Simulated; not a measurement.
```xyz
40
Lattice="0.0000 -6.3765 -4.6538 -5.5222 3.1883 -4.6538 5.5222 3.1883 -4.6538" Properties=species:S:1:pos:R:3 pbc="T T T"
Na    -2.7611    -1.5719    -8.3008
Li     2.7611    -1.5941    -8.7869
Na    -0.0193     3.1771    -8.3008
Na     0.0193    -0.0111    -3.6470
Na     2.7611     1.5770    -5.9709
Na    -2.7611     1.5941    -5.9843
Na     0.0149    -3.1797    -5.9709
Na    -0.0148     0.0086   -10.6247
Nb     2.7625     1.5778    -9.3237
Nb    -2.7611     1.5941    -9.3111
Nb     0.0134    -3.1789    -9.3237
Nb    -0.0148     0.0069   -13.9774
Nb    -2.7725    -1.5634   -11.6540
Nb     2.7611    -1.5941   -11.6794
Nb    -0.0209     3.1630   -11.6540
Nb     0.0323    -0.0055    -7.0002
O      2.4076    -3.2118    -5.5619
O      2.3779    -0.0547   -10.2135
O      5.1440     1.5981    -5.6080
O     -0.3459     1.5940    -5.5868
O     -1.1880    -2.0656   -10.2618
O     -1.2363    -5.2203    -5.5597
O     -3.9689    -0.4974    -5.5868
O      1.5369    -0.4792    -5.5619
O     -3.9686     3.6858    -5.5868
O      1.6195     3.6808    -5.5597
O     -1.1834     2.0969   -10.2157
O     -1.1948    -1.1266    -5.6080
O      1.1572     2.0782    -3.2437
O      1.1708     5.2458    -7.9236
O      3.9336     0.4250    -7.9422
O     -1.5512     0.4933    -7.9086
O     -2.4127     3.1924    -7.9086
O     -2.3673    -0.0149    -3.2698
O     -5.1395    -1.6311    -7.8974
O      0.4262    -1.5883    -7.9422
O      3.9235    -3.6191    -7.9422
O     -1.5646    -3.6368    -7.9236
O      1.2028    -2.0915    -3.2548
O      1.2212     1.1470    -7.8974
```

Computed with PBE (plane waves to 420 eV, PAW). No spin–orbit coupling; the runs are not spin-polarised; PBE gaps are too small against experiment. Its k-point mesh 3×3×3, Fermi–Dirac width 0.01 eV.

Task: Give the composition and order of this alloy cell, and its volume, bond lengths and gap.

Result: A 40-atom cell of (Li,Na)NbO3 started in the LiNbO3 type structure, site fractions Li 0.125, Na 0.875, short-range order -0.14 in the first shell of the mixed sites (0 is random, a negative value favours unlike neighbours), space group R3 at the end, an ordered arrangement that its symmetry holds.
```
Property                                                                               Value
----------------------------------------------  --------------------------------------------
volume per atom                                                                     12.29 Å³
Na–Nb bonds                                     3.422 Å on average, from 3.318 to 3.631 (56)
Nb–O bonds                                      2.021 Å on average, from 1.882 to 2.168 (48)
Na–O bonds                                      2.479 Å on average, from 2.411 to 2.567 (42)
Li–Nb bonds                                      3.136 Å on average, from 2.892 to 3.217 (4)
PBE gap over the mesh and listed points off it                                       2.95 eV
```
